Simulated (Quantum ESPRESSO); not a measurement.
## Several settings converged on Lu (P-3m1, 2 atoms in the cell)

```xyz
2
Lattice="3.4825 0.0000 0.0000 -1.7412 3.0159 0.0000 0.0000 0.0000 5.5222" Properties=species:S:1:pos:R:3 pbc="T T T"
Lu     0.0000     2.0106     1.4306
Lu     1.7413     1.0053     4.1417
```

Base method: PBE, PSlibrary PAW (PBE) pseudopotentials (plane waves; Quantum ESPRESSO).

Base settings: ecutwfc = 50 Ry; ecutrho = 400 Ry; occupations = smearing; smearing = gauss; degauss = 0.0073499 Ry; potentials = {Lu: Lu.pbe-spdn-kjpaw_psl.1.0.0.UPF}; K_POINTS = automatic 4 4 2 0 0 0; conv_thr = 1e-10 Ry; mixing_beta = 0.4.

The count of work is k-points × plane waves × bands × iterations; it is no time. 

**The cutoff for other potential files**

Level: DFT, PBE, plane waves, SSSP 1.1.2 efficiency (PBE) pseudopotentials.

In this ladder: pseudopotentials = {Lu: Lu.GGA-PBE-paw-v1.0.UPF}. Moved along: ecutrho.

The second cell is the first with its lattice scaled by 0.98.

The mesh stays at the base's, so the ladder's end is converged at best in this setting alone.

Only quantities that move along the ladder and can be compared are tabulated.

| ecutwfc | free energy less the last step's (meV/atom) | energy of the compressed cell less the first (meV/atom) | pressure (GPa) | largest difference of a force vector from the last step's (eV/Å) | count of work / last |
|---|---|---|---|---|---|
| 22 Ry | 474.55 | 5.87 | -16.11 | 0.018 | 0.10 |
| 28 Ry | 169.00 | 29.23 | 0.47 | 0.002 | 0.14 |
| 35 Ry | 86.62 | 30.65 | -0.78 | 0.001 | 0.21 |
| 42 Ry | 20.54 | 30.20 | 0.54 | 0.000 | 0.27 |
| 50 Ry | 12.18 | 30.15 | 1.10 | 0.000 | 0.36 |
| 75 Ry | 1.57 | 30.20 | 1.14 | 0.000 | 0.65 |
| 100 Ry | 0.00 | 30.21 | 1.14 | 0.000 | 1.0 |

Coarsest ecutwfc that holds the pressure within 0.5 GPa of the last step, with all finer ones: 50 Ry, at 0.36 of the last step's count of work; the step before is off by 0.60 GPa.

Coarsest ecutwfc that holds the energy of the compressed cell less the first within 0.2 meV/atom of the last step, with all finer ones: 42 Ry, at 0.27 of the last step's count of work; the step before is off by 0.44 meV/atom.

Coarsest ecutwfc that holds the forces within 0.01 eV/Å of the last step, with all finer ones: 28 Ry, at 0.14 of the last step's count of work; the step before is off by 0.018 eV/Å.

At the lowest cutoff the pressure lies 17.2 GPa under the last step's, the usual sign of Pulay stress in an incomplete plane-wave basis.

**The density cutoff**

The second cell is the first with its lattice scaled by 0.98.

The mesh stays at the base's, so the ladder's end is converged at best in this setting alone.

Only quantities that move along the ladder and can be compared are tabulated.

```tsv
ecutrho	free energy less the last step's (meV/atom)	energy of the compressed cell less the first (meV/atom)	pressure (GPa)
100 Ry	-2.61	33.59	1.58
150 Ry	-0.35	34.01	1.36
200 Ry	-0.39	34.06	1.38
250 Ry	-0.30	34.05	1.37
300 Ry	-0.08	34.04	1.37
400 Ry	-0.03	34.04	1.37
500 Ry	-0.02	34.04	1.37
800 Ry	0.00	34.04	1.37
```

Coarsest ecutrho that holds the pressure within 0.05 GPa of the last step, with all finer ones: 150 Ry; the step before is off by 0.22 GPa.

Coarsest ecutrho that holds the free energy within 0.5 meV/atom of the last step, with all finer ones: 150 Ry; the step before is off by 2.6 meV/atom.

Coarsest ecutrho that holds the energy of the compressed cell less the first within 0.2 meV/atom of the last step, with all finer ones: 150 Ry; the step before is off by 0.44 meV/atom.

The energy difference between the two cells stays within 1 meV/atom of the last step's from 100 Ry on, the total only from 150 Ry on: much of the error is common to both cells and cancels.

On the base run: the starting cell has typed, rounded lattice constants, without a prior relaxation at this level. Its lattice was rescaled by up to half a per cent. One atom was moved a little off its site on purpose. Without a gap this mesh is coarse (it stands for a supercell whose shortest vector is 11 Å).
